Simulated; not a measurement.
For GePt (model structure, started from the WC type, P-6m2, No. 187, 2 atoms in the cell), PBE-D3(BJ) (PAW) gives:

```
Property                                 Value
------------------------------  --------------
equilibrium lattice constant a         3.661 Å
c axis length                          2.949 Å
formation enthalpy              -0.222 eV/atom
```

Problem. What does r²SCAN (PAW) give for the same quantities?

Solution. 
- lattice constant a: 3.827 Å (rises by 4.5 %)
- lattice parameter c: 2.744 Å (falls by 7.0 %)
- formation enthalpy: -0.215 eV/atom (moves by +0.007 eV/atom)

Changes are worked out from the printed values. The cell changes shape far more than volume, and by more than a change of functional usually brings. The two relaxations may have ended in different minima along c/a, so the changes in a and c should not be read as a general trend between these functionals.

Unless a cell is named, each level is at its own relaxed cell (PBE-D3(BJ) 17.12, r²SCAN 17.41 Å³/atom).

Levels without +SOC leave out spin–orbit coupling, which shifts energies and cells of such heavy elements.

The crystal itself was run without spin with PBE-D3(BJ), r²SCAN; a magnetic state was not tried in these runs.

The program's density-functional and Hartree–Fock values are scalar-relativistic unless marked +SOC, with PAW data made under PBE.

A model structure was made by putting elements into a prototype or built by hand; it is no filed structure, need not be a known phase, and can be a saddle point held by its symmetry.
